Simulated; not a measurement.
## Computed paths: interstitial Na in tetragonal SrTiO3, charge state +1

Consider interstitial Na in tetragonal SrTiO3, charge state +1. Calculation: PBE, PAW (plane waves to 420 eV).

80-site cell at the relaxed PBE lattice, one k-point at (0.250, 0.250, 0.250), smearing 0.01 eV, spin-restricted, no finite-size correction. Static, classical nuclei. The charge state is imposed; whether it is stable for some Fermi level was not computed. Sites that were not tried may lie lower.

Barriers: single points on a 2×2×2 k-point mesh shifted by half a step at the bands' geometries.

```json
[
 {"Route": "several atoms move together, Na the farthest", "Start site over the lowest site run (eV)": "0.00", "Hop (Å)": "2.74", "Forward barrier (eV)": "0.86", "Backward barrier (eV)": "0.68", "Neighbours at the start": "2 O at 2.12, O at 2.14, O at 2.17; Sr at 2.36, Sr at 2.64 Å", "Neighbours at the saddle": "O at 1.95, O at 2.21, 2 O at 2.23, O at 2.26; Sr at 2.25 Å", "Saddle order": "inconclusive", "Forward, on the band's own sampling (eV)": "0.84"}
]
```

Paths come from climbing-image nudged elastic band runs.   A further band (several atoms move together, Na the farthest, 2.23 Å) gave 0.84 eV forward on its own sampling, 0.84 eV above the lowest site run, but its barrier was flagged as in doubt, so it is not taken as a result.
